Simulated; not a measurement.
A self-consistent single point of W₂C (P-3m1, 3 atoms in the cell) with the unnamed code

Method: PBE, PAW files (plane waves; the unnamed code).

This input was run:

Unnamed-code input:
```yaml
# W2C
crystal:
  lattice:
    - [3.101672, 0.000000, 0.000000]
    - [-1.550836, 2.686126, 0.000000]
    - [0.000000, 0.000000, 4.726618]
  atoms:
    - { symbol: W, position_ang: [-0.000002, 1.790752, 3.527617] }
    - { symbol: W, position_ang: [1.550838, 0.895374, 1.199001] }
    - { symbol: C, position_ang: [0.000000, 0.000000, 0.000000] }
basis:
  ecutwfc: 420.0 eV
kpoints:
  mp_grid: { grid: [10, 10, 6] }
hamiltonian:
  xc: pbe
  pseudopotentials: { paw: { folder: ./paw }, kind: paw }
scf:
  occupations: { method: gaussian, width: 0.1 eV }
output:
  forces: true
  eigenvalues: true
  stress: true
```

Output (repeated stretches shortened):

```
WARN the atoms were moved onto the symmetric positions of the space group found under crystal.symmetry.tolerance 1.0e-5 (fractional …
WARN dft: RAYON_NUM_THREADS=1 ignored (pool sized by the plan → 1); use --threads N
Pseudopotentials: kind: paw
Pseudopotential: W, paw, valence charge 14
Pseudopotential: C, paw, valence charge 4
Crystal: 3 atoms, lattice volume = 39.380 Å³
Basis set: ecut = 420 eV, 759 PW (Γ), exchange–correlation on 48×48×64 points (8 copies of the dense FFT grid, shifted against one another)
Bands: 20, of which v1, the nominal top of the filled ones, is band 16 counted from 1 (15 counted from 0)
Symmetry: 12 space group operations
Space group: P-3m1 (ITA 164), of the structure as read, at distance tolerance 3.4e-5 Å
k-points: 72 of 600
Initial density: superposition of atomic densities (chi_scale 0.1, normalization cell, long waves kept (reshape's long-wave potential 0.00 eV rms))
Initial wavefunctions: pseudopotential atomic-orbital guess
Eigensolver: davidson
Functional: x = pbe(κ = 0.804, μ = 0.2195149727645171), c = pbe(β = 0.06672455060314922)
SCF iter   1: F=—  HF=-21024.175716 eV  |F-HF|=—  |Δ(HF+E_count)|=         —  Δρ=1.04e-1  dr2=6.39e0  ethr=3.10e-3  ⟨swp⟩=5.0  Hψ=5729  notcnv=0
all-band conjugate gradients solve this SCF's bands
preconditioner: auto → none
SCF iter   2: F=—  HF=-21023.153450 eV  |F-HF|=—  |Δ(HF+E_count)|=    1.02e0  Δρ=6.10e-2  dr2=2.27e0  ethr=3.10e-3  ⟨swp⟩=2.5  Hψ=2753  notcnv=0  defer=7
SCF iter   3: F=—  HF=-21022.608353 eV  |F-HF|=—  |Δ(HF+E_count)|=   5.45e-1  Δρ=5.48e-3  dr2=3.61e-2  ethr=3.10e-3  ⟨swp⟩=2.3  Hψ=2313  notcnv=0  defer=7
SCF iter   4: F=—  HF=-21022.605136 eV  |F-HF|=—  |Δ(HF+E_count)|=   3.22e-3  Δρ=3.68e-3  dr2=2.03e-2  ethr=1.13e-4  ⟨swp⟩=2.1  Hψ=2839  notcnv=0  defer=12
SCF iter   5: F=—  HF=-21022.600721 eV  |F-HF|=—  |Δ(HF+E_count)|=   4.42e-3  Δρ=1.26e-3  dr2=2.07e-3  ethr=6.35e-5  ⟨swp⟩=2.0  Hψ=1864  notcnv=0  defer=12
SCF iter   6: F=—  HF=-21022.600253 eV  |F-HF|=—  |Δ(HF+E_count)|=   4.68e-4  Δρ=2.86e-4  dr2=9.57e-5  ethr=6.46e-6  ⟨swp⟩=2.0  Hψ=1899  notcnv=0  defer=12
SCF iter   7: F=—  HF=-21022.600240 eV  |F-HF|=—  |Δ(HF+E_count)|=   1.28e-5  Δρ=3.51e-5  dr2=9.19e-7  ethr=2.99e-7  ⟨swp⟩=2.0  Hψ=1955  notcnv=0  defer=12
SCF iter   8: F=-21022.600240 eV  HF=-21022.600240 eV  |F-HF|=7.28e-9  |Δ(HF+E_count)|=   9.25e-8  Δρ=3.97e-6  dr2=9.32e-9  ethr=3.13e-10  ⟨swp⟩=6.4  Hψ=6532  notcnv=0
SCF 1 converged in 8 iterations: F = -21022.600240 eV  dr2 = 9.32e-9
SCF converged after 8 iterations
Free energy (F): -21022.600240 eV
Harris-Foulkes:  -21022.600240 eV  (|F-HF|=7.28e-9)
Internal energy: -21022.586753 eV  (E = F + TS)
E sigma→0 (E₀):  -21022.593496 eV
Entropy (-TS):   -0.013487 eV (-4.496 meV/atom)
Fermi energy:    20.424915 eV
--- Per-component energies (eV) ---
  E_band       = -198.053051
  E_kinetic    = 925.595908
  E_local      = -1285.937881  (includes V_loc(G=0)·N_el)
  E_nonlocal   = -27.851769
  E_hartree    = 520.093096
  E_xc         = -581.128795
  E_vxc        = -519.095744  (∫ρ·V_xc dr)
  E_paw        = -17254.678259  (= ΣΔE_a)
  E_vpaw       = -330.949889  (= ΣTr[D̂ρ^β])
  E_aug_tail   = 0.000304  (compensation charges beyond the density's cutoff)
  E_ewald      = -3318.679359
  E_smearing   = -0.013487  (= −TS)
  E_closure    = 0.000000  (closes the sum)
  Σ components = -21022.600240   (vs F -21022.600240, Δ=0.00e0)
--- Forces (eV/Å), atoms counted from 1 ---
  atom   1  W      0.00000000     0.00000000     0.23988229
  atom   2  W      0.00000000    -0.00000000    -0.23988229
  atom   3  C     -0.00000000    -0.00000000     0.00000000
  max |Σ_I F_I| component: 2.63e-31 eV/Å
--- Stress (GPa, compression-positive) ---
      -11.364232       0.000000      -0.000000
       -0.000000     -11.364232       0.000000
       -0.000000       0.000000     -10.855087
  P = ⅓ Tr σ = -11.1945 GPa (-111.945 kbar)
  The stress holds the Pulay correction. Without it, at fixed plane waves, as pw.x and ABINIT print it: P = -11.3497 GPa
--- Band table (eV; the first three rows and the last of 72) ---
  k-point 0: bands = ["-54.3524", "-54.2869", "-18.9567", "-18.4253", "-18.4253", "-18.3034", "-18.3034", "-18.1598", "6.0533", "12.2861", "15.2084", "15.2084", "16.4652", "19.0466", "19.1586", "19.1586", "19.4247", "19.4247", "20.9882", "20.9882"]
  k-point 1: bands = ["-54.3481", "-54.2913", "-18.9062", "-18.4173", "-18.4173", "-18.3115", "-18.3115", "-18.2162", "6.1732", "12.1044", "15.1211", "15.1211", "16.5771", "18.7499", "18.8715", "18.8715", "19.7496", "19.7496", "21.4210", "21.4210"]
  k-point 2: bands = ["-54.3362", "-54.3033", "-18.7664", "-18.3957", "-18.3957", "-18.3676", "-18.3333", "-18.3333", "6.4355", "11.7120", "14.9693", "14.9693", "16.9268", "18.1837", "18.4304", "18.4304", "20.6621", "20.6621", "21.9994", "21.9994"]
  k-point 71: bands = ["-54.2935", "-54.2930", "-18.8357", "-18.8291", "-18.6605", "-18.6461", "-18.3116", "-18.3106", "8.0032", "13.1531", "13.4356", "14.8569", "17.5655", "17.6962", "17.7628", "19.8106", "20.6380", "21.6295", "23.2882", "23.8026"]
```

The run converged in 8 iterations.

The starting cell comes from a database of computed structures (which also holds hypothetical and non-ambient phases and stackings), without a prior relaxation at this level. Its lattice was rescaled by a random factor within 2.5 % of one. Spin-orbit coupling is off. Spin polarisation is off. With a pressure of about -11 GPa the cell is away from its equilibrium volume at this level. The unnamed code's pressure includes its estimate of the finite-basis (Pulay) stress.
